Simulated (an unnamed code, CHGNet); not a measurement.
For GaAsO4 (P3₁21, No. 152), the machine-learned potential CHGNet-r²SCAN (trained on r²SCAN data) gives:

- lattice parameter a = 4.907 Å
- lattice parameter c = 11.414 Å

Task: What does r²SCAN (PAW; the unnamed code) give for the same quantities?

Result: 
- lattice constant a: 4.999 Å (grows by 1.9 %)
- lattice parameter c: 11.439 Å (grows by 0.2 %)

Changes are worked out from the printed values.

Unless a cell is named, each level is at its own relaxed cell (CHGNet-r²SCAN 13.22, r²SCAN 13.75 Å³/atom).

Caveats: the relaxation could not lower the start's symmetry, so the cell can be a saddle point above a distorted one (CHGNet-r²SCAN, r²SCAN). The unnamed code's density-functional and Hartree–Fock values are scalar-relativistic unless marked +SOC, with PAW data made under PBE.
